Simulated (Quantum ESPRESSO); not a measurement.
**A series of runs on a (100) slab of Mo3Si (cut from a parent of space group no. 223; 16 atoms in the cell)**

```
CELL_PARAMETERS angstrom
      4.84110     0.00000     0.00000
      0.00000     4.84110     0.00000
      0.00000     0.00000    24.55750
ATOMIC_POSITIONS crystal
  Si 0.50000 0.50000 0.37555
  Si 0.00000 0.00000 0.47511
  Si 0.50000 0.50000 0.57467
  Si 0.00000 0.00000 0.67423
  Mo 0.00000 0.50000 0.32577
  Mo 0.25000 0.00000 0.37555
  Mo 0.75000 0.00000 0.37555
  Mo 0.00000 0.50000 0.42533
  Mo 0.50000 0.75000 0.47511
  Mo 0.50000 0.25000 0.47511
  Mo 0.00000 0.50000 0.52489
  Mo 0.25000 0.00000 0.57467
  Mo 0.75000 0.00000 0.57467
  Mo 0.00000 0.50000 0.62445
  Mo 0.50000 0.75000 0.67423
  Mo 0.50000 0.25000 0.67423
```

Base run A: PBE, GBRV 1.5 ultrasoft (PBE) pseudopotentials (Quantum ESPRESSO), self-consistent single point.

Its settings: ecutwfc = 40 Ry; ecutrho = 320 Ry; occupations = smearing; smearing = cold; degauss = 0.0099958 Ry; mixing_mode = local-TF; potentials = {Si: si_pbe_v1.uspp.F.UPF, Mo: mo_pbe_v1.uspp.F.UPF}; K_POINTS = automatic 4 4 1 0 0 0; tefield = true; dipfield = true; edir = 3; emaxpos = 0.97; eopreg = 0.05; eamp = 0; conv_thr = 1e-09 Ry; mixing_beta = 0.3.

The starting cell has typed, rounded lattice constants, without a prior relaxation at this level. The slab is cut from that crystal, and its faces are unrelaxed. Its lattice was rescaled in the plane by a random factor within 2.5 % of one. Spin polarisation is off. In the base run, forces exceed 1 eV/Å.

ΔF is the free energy per atom less that of run A. 

```csv
run,"smearing, degauss",ΔF (meV/atom),largest force (eV/Å),TS (meV/atom)
A,"cold, 0.0099958 Ry",0.00,2.307,0.0
B,"gauss, 0.0073499 Ry",-0.84,2.288,3.0
C,"gauss, 0.02205 Ry",-13.7,2.271,31.8
D,"fd, 0.0073499 Ry",-9.8,2.278,22.6
E,"fd, 0.02205 Ry",-111.0,2.262,235.4
F,"mp, 0.0036749 Ry",0.85,2.215,0.0
```

Run C against A: The free energy falls by 13.7 meV/atom and the largest force goes from 2.307 to 2.271 eV/Å.

Run B against A: The free energy is nearly the same (within 1 meV/atom) and the largest force goes from 2.307 to 2.288 eV/Å.

Run F against A: The free energy hardly moves (within 1 meV/atom) and the largest force goes from 2.307 to 2.215 eV/Å.
